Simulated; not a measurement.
Electronic density of states of amorphous germanium telluride (Ge24Te24), density 5.93 g/cm³, on a 2×2×2 Γ-centred mesh with a Gaussian width of 0.1 eV; energies count from the Fermi level. Cell and mesh are small, so fine structure isn't converged. The numbers are results of PBE-D3(BJ), scalar-relativistic without spin-orbit coupling, PAW (unnamed code default set, large-core Te) (plane waves to 420 eV), not measurements. Sampling: a 2×2×2 Γ-centred mesh; Fermi-Dirac width 0.05 eV; no spin polarisation. The levels at the Fermi energy are partly filled. A closed spacing in one fast-quenched cell at PBE doesn't show the material to be a metal.

It comes from a melt-quench run on a machine-learned potential (CHGNet), relaxed afterwards by DFT. The hot cell started wider than the set density and was brought back towards it in steps. It is the lowest in DFT energy of 4 quenches. It is a model cell: composition and starting density were chosen by hand, and all elements were melted together. The geometry includes D3(BJ) dispersion. Its density started from a set value of 5.60 and ended at 5.93 g/cm³. The simulated quench (nominally 42 K/ps over its main leg) is rapid and tends to freeze in more defects than a deposited or slowly cooled glass has. One small periodic cell is one sample of the glass; other quenches scatter about these values. The volume was free in the relaxation, at fixed shape. Stress components on the final sampling reach 0.6 GPa. On a 2×2×2 Γ-centred mesh force components of up to 0.31 eV/Å stay, since the relaxation ran on one k-point at (1/4, 1/4, 1/4).

```
E - EF (eV)  states/(eV atom)
-----------  ----------------
-12.00                   0.44
-11.90                   0.42
-11.80                   0.41
-11.70                   0.45
-11.60                   0.49
-11.50                   0.58
-11.40                   0.68
-11.30                   0.66
-11.20                   0.70
-11.10                   0.69
-11.00                   0.68
-10.90                   0.40
-10.80                   0.10
-10.70                   0.05
-10.60                   0.18
-10.50                   0.16
-10.40                   0.03
-10.30                   0.00
-10.20                   0.00
-10.10                   0.00
-10.00                   0.00
-9.90                    0.00
-9.80                    0.00
-9.70                    0.05
-9.60                    0.17
-9.50                    0.23
-9.40                    0.24
-9.30                    0.21
-9.20                    0.17
-9.10                    0.15
-9.00                    0.20
-8.90                    0.19
-8.80                    0.26
-8.70                    0.38
-8.60                    0.36
-8.50                    0.39
-8.40                    0.44
-8.30                    0.42
-8.20                    0.43
-8.10                    0.47
-8.00                    0.49
-7.90                    0.44
-7.80                    0.44
-7.70                    0.41
-7.60                    0.32
-7.50                    0.28
-7.40                    0.30
-7.30                    0.35
-7.20                    0.36
-7.10                    0.33
-7.00                    0.21
-6.90                    0.18
-6.80                    0.24
-6.70                    0.21
-6.60                    0.18
-6.50                    0.11
-6.40                    0.10
-6.30                    0.17
-6.20                    0.12
-6.10                    0.03
-6.00                    0.00
-5.90                    0.00
-5.80                    0.00
-5.70                    0.00
-5.60                    0.00
-5.50                    0.00
-5.40                    0.00
-5.30                    0.00
-5.20                    0.02
-5.10                    0.12
-5.00                    0.29
-4.90                    0.40
-4.80                    0.47
-4.70                    0.55
-4.60                    0.54
-4.50                    0.53
-4.40                    0.53
-4.30                    0.52
-4.20                    0.52
-4.10                    0.59
-4.00                    0.61
-3.90                    0.59
-3.80                    0.65
-3.70                    0.65
-3.60                    0.62
-3.50                    0.69
-3.40                    0.74
-3.30                    0.69
-3.20                    0.63
-3.10                    0.64
-3.00                    0.70
-2.90                    0.71
-2.80                    0.65
-2.70                    0.63
-2.60                    0.73
-2.50                    0.77
-2.40                    0.68
-2.30                    0.64
-2.20                    0.68
-2.10                    0.69
-2.00                    0.69
-1.90                    0.81
-1.80                    0.75
-1.70                    0.67
-1.60                    0.74
-1.50                    0.78
-1.40                    0.71
-1.30                    0.62
-1.20                    0.60
-1.10                    0.68
-1.00                    0.68
-0.90                    0.61
-0.80                    0.51
-0.70                    0.45
-0.60                    0.48
-0.50                    0.46
-0.40                    0.38
-0.30                    0.33
-0.20                    0.28
-0.10                    0.21
0.00                     0.18
0.10                     0.22
0.20                     0.28
0.30                     0.35
0.40                     0.37
0.50                     0.37
0.60                     0.39
0.70                     0.47
0.80                     0.51
0.90                     0.50
1.00                     0.53
1.10                     0.56
1.20                     0.58
1.30                     0.55
1.40                     0.53
1.50                     0.58
1.60                     0.61
1.70                     0.62
1.80                     0.61
1.90                     0.61
2.00                     0.58
2.10                     0.62
2.20                     0.70
2.30                     0.72
2.40                     0.69
2.50                     0.73
2.60                     0.73
```
